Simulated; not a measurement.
Starting geometry of a relaxation of a model of amorphous Si24O48H2, as a machine-learned potential (CHGNet) left it. It is a model cell: composition and starting density were chosen by hand, and all elements were melted together. Formal charges leave 2 electrons over.

```yaml
crystal:
  lattice:
    - [10.60574, 0.00000, 0.00000]
    - [0.00000, 10.60574, 0.00000]
    - [0.00000, 0.00000, 10.60574]
  atoms:
    - { symbol: Si, position: [0.52567, 0.00491, 0.64855] }
    - { symbol: Si, position: [0.70897, 0.59170, 0.46625] }
    - { symbol: Si, position: [0.36605, 0.00676, 0.13709] }
    - { symbol: Si, position: [0.52219, 0.14315, 0.91727] }
    - { symbol: Si, position: [0.08946, 0.48247, 0.24052] }
    - { symbol: Si, position: [0.44517, 0.53607, 0.59488] }
    - { symbol: Si, position: [0.02097, 0.31807, 0.01391] }
    - { symbol: Si, position: [0.54938, 0.62817, 0.01631] }
    - { symbol: Si, position: [0.80913, 0.74118, 0.98928] }
    - { symbol: Si, position: [0.58394, 0.45852, 0.23036] }
    - { symbol: Si, position: [0.34377, 0.38805, 0.36064] }
    - { symbol: Si, position: [0.07669, 0.08157, 0.14500] }
    - { symbol: Si, position: [0.23951, 0.54606, 0.76862] }
    - { symbol: Si, position: [0.91145, 0.36263, 0.46369] }
    - { symbol: Si, position: [0.00539, 0.85743, 0.67921] }
    - { symbol: Si, position: [0.77186, 0.88890, 0.51232] }
    - { symbol: Si, position: [0.34035, 0.13220, 0.50268] }
    - { symbol: Si, position: [0.94337, 0.91131, 0.95613] }
    - { symbol: Si, position: [0.96925, 0.61120, 0.79376] }
    - { symbol: Si, position: [0.04041, 0.36548, 0.72069] }
    - { symbol: Si, position: [0.85207, 0.10684, 0.32541] }
    - { symbol: Si, position: [0.26763, 0.95298, 0.59523] }
    - { symbol: Si, position: [0.46388, 0.42622, 0.84433] }
    - { symbol: Si, position: [0.74204, 0.24102, 0.09198] }
    - { symbol: O, position: [0.46430, 0.28308, 0.89464] }
    - { symbol: O, position: [0.94488, 0.78786, 0.05784] }
    - { symbol: O, position: [0.02381, 0.90802, 0.82497] }
    - { symbol: O, position: [0.78965, 0.98140, 0.38957] }
    - { symbol: O, position: [0.58221, 0.59648, 0.55694] }
    - { symbol: O, position: [0.84222, 0.23328, 0.41317] }
    - { symbol: O, position: [0.76837, 0.13652, 0.20053] }
    - { symbol: O, position: [0.30239, 0.25138, 0.41860] }
    - { symbol: O, position: [0.68309, 0.69408, 0.05823] }
    - { symbol: O, position: [0.11064, 0.22258, 0.09641] }
    - { symbol: O, position: [0.76516, 0.73784, 0.47178] }
    - { symbol: O, position: [0.89547, 0.92690, 0.59891] }
    - { symbol: O, position: [0.47953, 0.41901, 0.69085] }
    - { symbol: O, position: [0.48863, 0.12069, 0.54898] }
    - { symbol: O, position: [0.67846, 0.36851, 0.14983] }
    - { symbol: O, position: [0.93374, 0.47274, 0.74520] }
    - { symbol: O, position: [0.95885, 0.71150, 0.67914] }
    - { symbol: O, position: [0.79326, 0.88212, 0.92019] }
    - { symbol: O, position: [0.45232, 0.74200, 0.97914] }
    - { symbol: O, position: [0.29987, 0.98992, 0.44366] }
    - { symbol: O, position: [0.98242, 0.03393, 0.03305] }
    - { symbol: O, position: [0.25036, 0.10694, 0.63083] }
    - { symbol: O, position: [0.81222, 0.47878, 0.50060] }
    - { symbol: O, position: [0.99944, 0.07872, 0.27921] }
    - { symbol: O, position: [0.41609, 0.06647, 0.00135] }
    - { symbol: O, position: [0.14527, 0.86610, 0.61538] }
    - { symbol: O, position: [0.00345, 0.41324, 0.35034] }
    - { symbol: O, position: [0.20919, 0.00342, 0.14464] }
    - { symbol: O, position: [0.64586, 0.92733, 0.59305] }
    - { symbol: O, position: [0.17723, 0.42999, 0.68735] }
    - { symbol: O, position: [0.05724, 0.30097, 0.86275] }
    - { symbol: O, position: [0.32591, 0.48749, 0.88250] }
    - { symbol: O, position: [0.48153, 0.36460, 0.29589] }
    - { symbol: O, position: [0.36719, 0.49066, 0.47176] }
    - { symbol: O, position: [0.40208, 0.90856, 0.66004] }
    - { symbol: O, position: [0.04726, 0.44931, 0.09270] }
    - { symbol: O, position: [0.65376, 0.16588, 0.99169] }
    - { symbol: O, position: [0.85781, 0.63115, 0.89601] }
    - { symbol: O, position: [0.87105, 0.28587, 0.02284] }
    - { symbol: O, position: [0.50082, 0.54989, 0.13866] }
    - { symbol: O, position: [0.33999, 0.62196, 0.67536] }
    - { symbol: O, position: [0.23526, 0.43509, 0.26445] }
    - { symbol: O, position: [0.98909, 0.30573, 0.58771] }
    - { symbol: O, position: [0.66085, 0.55193, 0.32501] }
    - { symbol: O, position: [0.55185, 0.06621, 0.78760] }
    - { symbol: O, position: [0.12076, 0.62085, 0.83590] }
    - { symbol: O, position: [0.56912, 0.52407, 0.90222] }
    - { symbol: O, position: [0.08099, 0.63461, 0.25599] }
    - { symbol: H, position: [0.04070, 0.68313, 0.18834] }
    - { symbol: H, position: [0.36919, 0.71521, 0.95081] }
```

These are PBE, scalar-relativistic without spin-orbit coupling (plane waves to 420 eV, PAW) values and carry that method's errors. Sampling: the zone centre alone; Fermi-Dirac width 0.02 eV; no spin polarisation. The cell may change its volume, not its shape.

Neighbours within Si-Si 2.60 Å, Si-O 1.90 Å, Si-H 1.70 Å, O-O 1.58 Å, O-H 1.16 Å, H-H 0.90 Å count as bonded. Two cations that share two anions don't count as bonded, nor two that share one unless they lie closer than Si-Si 2.38 Å.

### Question
What does the relaxation do?

### Answer
The energy falls by 4 meV/atom in 24 steps, and the largest force component goes from 0.77 to 0.011 eV/Å. The run converged. The volume changes by -2.5 %, to 1163.2 Å³ (the energy change holds a step of up to some meV/atom where a fresh plane-wave basis is taken at the new cell). Stress components of up to 1.1 GPa stay. Mean coordination at one set of cut-offs (metal atoms count anions alone where O, N, F or Cl are present): Si 3.92 to 3.92, O 2.00 to 2.00, H 1.00 to 1.00. A later run seeded with moments lost them.

### Question
Which 6 atoms move most, and how (Å, apart from the cell's own change and a common shift)?

### Answer

```csv
atom,dx,dy,dz
H74,0.69,0.19,-0.89
Si3,0.06,-0.40,0.02
O32,-0.05,0.23,0.21
O72,-0.27,0.01,0.06
O43,0.07,-0.08,-0.25
O58,0.04,0.25,0.00
```
